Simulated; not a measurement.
We consider ZnCl₂ (P4₂/nmc, No. 137), described by PBE-D3(BJ) (PAW).

Settings: plane-wave cutoff 500 eV, scalar-relativistic PAW data made under PBE.

Computed at the level's own relaxed cell.

Task: What does this level give for the volume per atom, lattice parameter a and c axis length?

Result: 
- volume per atom: 24.27 Å³/atom
- lattice parameter a: 3.679 Å
- c axis length: 10.758 Å
